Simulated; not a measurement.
Effective masses and thermopower of GaN under load (space group F-43m)

Given:

```
GaN
1.0
    0.00000     2.23386     2.23386
    2.23386     0.00000     2.23386
    2.23386     2.23386     0.00000
Ga N
1 1
Cartesian
  0.00000   0.00000   0.00000
  1.11693   1.11693   1.11693
```

Level of theory: r2SCAN with spin-orbit coupling, rigid bands (plane waves, PAW). Condition of this run: hydrostatic pressure of 4 GPa (compression positive) (the target of the relaxation). Geometry: cell and atoms relaxed with PBEsol, then loaded as said.

```json
{
  "band_gap": "2.30 eV",
  "electron conductivity mass (300 K, dilute)": "0.191 mₑ",
  "hole conductivity mass (300 K, dilute)": "0.95 mₑ",
  "effective density of states N_c (300 K)": "2.1e18 cm⁻³",
  "effective density of states N_v (300 K)": "1.1e20 cm⁻³",
  "density_of_states_mass_electrons": "0.190 mₑ",
  "density_of_states_mass_holes": "2.7 mₑ",
  "Seebeck coefficient, n-type 1e19 cm⁻³, 300 K": "-110 μV/K",
  "best n-type power factor at 300 K for τ = 10 fs (best axis; densities from 1e16 to 1e21 cm⁻³ tried, whether or not they can be reached)": "1.70 μW/(cm·K²) at 1e19 cm⁻³",
  "Seebeck coefficient, p-type 1e19 cm⁻³, 300 K": "433 μV/K",
  "best p-type power factor at 300 K for τ = 10 fs (best axis; densities from 1e16 to 1e21 cm⁻³ tried, whether or not they can be reached)": "21 μW/(cm·K²) at 3e20 cm⁻³"
}
```

Rigid bands; masses and Seebeck coefficients take one relaxation time τ for all states and one kind of carrier; polarons and phonon drag are left out. Geometry: cell and atoms relaxed with PBEsol.

GaN under load (space group F-43m) is not the form stable at room temperature and pressure; it is a metastable, high-pressure, high- or low-temperature or hypothetical form.
